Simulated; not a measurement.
Spinel ZnAl2O4, treated with PBEsol (plane waves, PAW).

Input file:

Input:
```yaml
crystal:
  lattice:
    - [0.0, 4.0987251327, 4.0987251327]
    - [4.0987251327, 0.0, 4.0987251327]
    - [4.0987251327, 4.0987251327, 0.0]
  atoms:
    - { symbol: Al, position: [0.625, 0.125, 0.625] }
    - { symbol: Al, position: [0.125, 0.625, 0.625] }
    - { symbol: Al, position: [0.625, 0.625, 0.125] }
    - { symbol: Al, position: [0.625, 0.625, 0.625] }
    - { symbol: Zn, position: [0.0, 0.0, 0.0] }
    - { symbol: Zn, position: [0.25, 0.25, 0.25] }
    - { symbol: O, position: [0.388901876, 0.8332943719, 0.388901876] }
    - { symbol: O, position: [0.4167056281, 0.861098124, 0.861098124] }
    - { symbol: O, position: [0.388901876, 0.388901876, 0.8332943719] }
    - { symbol: O, position: [0.861098124, 0.4167056281, 0.861098124] }
    - { symbol: O, position: [0.388901876, 0.388901876, 0.388901876] }
    - { symbol: O, position: [0.861098124, 0.861098124, 0.861098124] }
    - { symbol: O, position: [0.8332943719, 0.388901876, 0.388901876] }
    - { symbol: O, position: [0.861098124, 0.861098124, 0.4167056281] }
basis:
  ecutwfc: 520
  ecutrho_ratio: 4
  xc_grid: 2
kpoints:
  mp_grid: { grid: [8, 8, 8] }
hamiltonian:
  xc: pbesol
  dispersion: none
  pseudopotentials: { kind: paw }
scf:
  occupations: { method: fermi_dirac, width: 0.01 }
output:
  forces: true
  stress: true
  eigenvalues: true
relax:
  f_tol: 0.004
  escape_saddle: false
  max_steps: 80
```

The run printed, among other lines:

```
WARN output.stress: scf.convergence.dr2_threshold = 1.6e-8 eV (the default of a walk held to its f_tol) is looser than the 1.4e-9 eV advised for a printed …
Relaxation: its limit of steps is 80 (relax.max_steps)
Crystal: 14 atoms, lattice volume = 137.713 Å³
Basis set: ecut = 520 eV, 3719 PW (Γ), exchange–correlation on 90×90×90 points (8 copies of the dense FFT grid, shifted against one another)
Bands: 56, of which v1, the nominal top of the filled ones, is band 42 counted from 1 (41 counted from 0)
Symmetry: 48 space group operations
Space group: Fd-3m (ITA 227), of the structure as read, at distance tolerance 5.2e-5 Å
k-points: 29 of 512
Functional: x = pbesol(κ = 0.804, μ = 0.12345679012345678), c = pbesol(β = 0.046)
SCF iter   1: F=—  HF=-13163.998158 eV  |F-HF|=—  |Δ(HF+E_count)|=         —  Δρ=1.53e-2  dr2=2.54e-1
SCF iter   2: F=—  HF=-13163.923646 eV  |F-HF|=—  |Δ(HF+E_count)|=   7.45e-2  Δρ=2.17e-3  dr2=3.31e-3
  ...
SCF 1 converged in 6 iterations: F = -13163.923537 eV  dr2 = 2.96e-7
Crystal: 14 atoms, lattice volume = 137.713 Å³
Initial density: handed on by an earlier stage of this run
  ...
SCF iter   2: F=-13163.927078 eV  HF=-13163.927078 eV  |F-HF|=1.57e-9  |Δ(HF+E_count)|=   7.18e-6  Δρ=2.35e-6  dr2=6.43e-9
SCF 4 converged in 2 iterations: F = -13163.927078 eV  dr2 = 6.43e-9
relax step   4: F+E_penalty+E_count = -13163.92707752 eV  Δ(F+E_penalty+E_count) = -1.078e-8 eV  max|allowed force component| = 1.698e-5 eV/Å  Δτ_max = 0.0000 Å  (2 SCF iters, accepted)
SCF converged after 2 iterations
Free energy (F): -13163.927078 eV
Internal energy: -13163.927078 eV  (E = F + TS)
E sigma→0 (E₀):  -13163.927078 eV
Fermi energy:    8.708299 eV
--- Forces (eV/Å), atoms counted from 1 ---
  atom   1  Al     0.00000000     0.00000000    -0.00000000
  atom   2  Al     0.00000000     0.00000000    -0.00000000
  atom   3  Al     0.00000000    -0.00000000     0.00000000
  atom   4  Al    -0.00000000    -0.00000000    -0.00000000
  atom   5  Zn    -0.00000000     0.00000000    -0.00000000
  atom   6  Zn     0.00000000    -0.00000000     0.00000000
  atom   7  O     -0.00001698     0.00001698    -0.00001698
  atom   8  O     -0.00001698     0.00001698     0.00001698
  atom   9  O     -0.00001698    -0.00001698     0.00001698
  atom  10  O      0.00001698    -0.00001698     0.00001698
  atom  11  O      0.00001698     0.00001698     0.00001698
  atom  12  O     -0.00001698    -0.00001698    -0.00001698
  atom  13  O      0.00001698    -0.00001698    -0.00001698
  atom  14  O      0.00001698     0.00001698    -0.00001698
--- Stress (GPa, compression-positive) ---
       -7.292095      -0.000000      -0.000000
       -0.000000      -7.292095       0.000000
        0.000000       0.000000      -7.292095
  P = ⅓ Tr σ = -7.2921 GPa (-72.921 kbar)
```

The cell is one volume of an energy–volume scan, off the minimum.

The PAW data were made under PBE.

The result took very roughly 50 core-seconds.

The program is a first-principles code.
